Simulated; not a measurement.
**A computed series for BeSe: response to strain**

The reference is BeSe in the zinc blende structure (space group F-43m, No. 216; a = 5.129 Å). Axes: x, y, z lie along the cube axes.

Strains are applied to the cell and any free atomic positions relax; under biaxial strain the out-of-plane vector relaxes too.

Level of theory: PBEsol, PAW, cutoff 420 eV, spin-orbit coupling left out.

| case | smallest direct gap | band gap | volume per atom | electron mass |
|---|---|---|---|---|
| base | 4.28 eV | 2.47 eV | 16.86 Å³ | 0.84 mₑ along k, 0.26 mₑ across (at X) |
| biaxial strain −1.41 %, plane normal [001], relaxed out of plane | ? | ? | ? | 0.82 mₑ along k, 0.26 mₑ across (at X) |
| biaxial strain −0.65 %, plane normal [001], relaxed out of plane | 4.32 eV | 2.40 eV | 16.73 Å³ | 0.83 mₑ along k, 0.26 mₑ across (at X) |
| isotropic strain −1.23 % | 4.56 eV | 2.38 eV | 16.25 Å³ | 0.82 mₑ along k, 0.26 mₑ across (at X) |
| isotropic strain +1.28 % | 4.01 eV | 2.55 eV | 17.52 Å³ | 0.86 mₑ along k, 0.27 mₑ across (at X) |
| uniaxial strain ε_xx = +1.34 % | 4.16 eV | 2.44 eV | 17.09 Å³ | 0.84 mₑ along k, 0.27 mₑ across (at X) |

Question: Fill in the withheld entries from the trend.

Answer: 
- biaxial strain −1.41 %, plane normal [001], relaxed out of plane, smallest direct gap: 4.36 eV
- biaxial strain −1.41 %, plane normal [001], relaxed out of plane, band gap: 2.32 eV
- biaxial strain −1.41 %, plane normal [001], relaxed out of plane, volume per atom: 16.58 Å³

Masses are band curvatures over ±0.01 Å⁻¹ around the edge. Along k means along the line from Γ to the band edge. No phonon test of stability was made.
